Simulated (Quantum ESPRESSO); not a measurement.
## One base run on Hf₃N₄ (I-43d, 14 atoms in the cell) and variants with one or two settings moved

```
CELL_PARAMETERS angstrom
     -3.40758     3.40758     3.40758
      3.40758    -3.40758     3.40758
      3.40758     3.40758    -3.40758
ATOMIC_POSITIONS crystal
  Hf 0.87500 0.25000 0.12500
  Hf 0.75000 0.37500 0.62500
  Hf 0.62500 0.75000 0.37500
  Hf 0.25000 0.12500 0.87500
  Hf 0.12500 0.87500 0.25000
  Hf 0.37500 0.62500 0.75000
  N  0.50000 0.00000 0.63366
  N  0.00000 0.13366 0.50000
  N  0.86634 0.86634 0.86634
  N  0.13366 0.50000 0.00000
  N  0.00000 0.63366 0.50000
  N  0.50000 0.00000 0.13366
  N  0.63366 0.50000 0.00000
  N  0.36634 0.36634 0.36634
```

Base run A: PBE, SSSP 1.1.2 precision (PBE) pseudopotentials (Quantum ESPRESSO), self-consistent single point.

Its settings: ecutwfc = 75 Ry; occupations = fixed; potentials = {Hf: Hf-sp.oncvpsp.upf, N: N.oncvpsp.upf}; K_POINTS = automatic 5 5 5 0 0 0; nbnd = 58; conv_thr = 1e-10 Ry.

The starting cell comes from a database of computed structures (which also holds hypothetical and non-ambient phases and stackings), without a prior relaxation at this level. Its lattice was rescaled by a random factor within 2.5 % of one. Spin-orbit coupling is off. In the base run, with a pressure of about -10 GPa the cell is away from its equilibrium volume at this level.

ΔF is the free energy per atom less that of run A. A dash stands where there is no value to compare (another energy zero or no entropy term, no result, no spin, no clean gap, or a mesh too coarse for one). Total energies depend on the potentials, the functional and any Hubbard or dispersion term, so they are compared only between runs that share all of them.

Runs:
- B: ecutrho: default → 750 Ry
- C: nbnd: 58 → 57
- D: ecutwfc: 75 Ry → 112 Ry
- E: vdw_corr: default → grimme-d3; dftd3_version: default → 4; dftd3_threebody: default → false [PBE-D3(BJ)]
- F: lattice scaled by 1.015; ecutwfc: 75 Ry → 45 Ry
- G: input_dft: default → vdw-df2 [vdW-DF2]
- H: conv_thr: 1e-10 Ry → 7.3e-06 Ry
- I: diagonalization: default → cg

| run | ΔF (meV/atom) | pressure (GPa) | largest force (eV/Å) | gap on the mesh (eV) |
|---|---|---|---|---|
| A | 0.00 | -10.35 | 0.272 | 1.099 |
| B | 0.00 | -10.35 | 0.272 | 1.099 |
| C | 0.00 | -10.35 | 0.272 | 1.099 |
| D | -1.52 | -10.16 | 0.272 | 1.099 |
| E | – | -15.32 | 0.277 | 1.099 |
| F | 433.7 | -41.28 | 0.511 | 1.105 |
| G | – | 1.87 | 0.311 | 1.187 |
| H | 0.14 | -10.29 | 0.276 | 1.110 |
| I | 0.00 | -10.35 | 0.272 | 1.099 |

Run F against A: The free energy rises by 434 meV/atom, the pressure goes from -10.35 to -41.28 GPa, the largest force goes from 0.272 to 0.511 eV/Å and the gap on the mesh moves little (1.099 to 1.105 eV). Two things change at once here: the cell is stretched, and 45 Ry is too low a cutoff for these potentials. The basis error makes up much of the changes in energy and pressure, so they aren't the crystal's response to the stretch.

Run D against A: The free energy goes down by 1.5 meV/atom, the pressure goes from -10.35 to -10.16 GPa, the largest force stays at 0.272 eV/Å and the gap on the mesh stays at 1.099 eV.

Run G against A: The pressure goes from -10.35 to 1.87 GPa, the largest force goes from 0.272 to 0.311 eV/Å and the gap on the mesh goes from 1.099 to 1.187 eV.
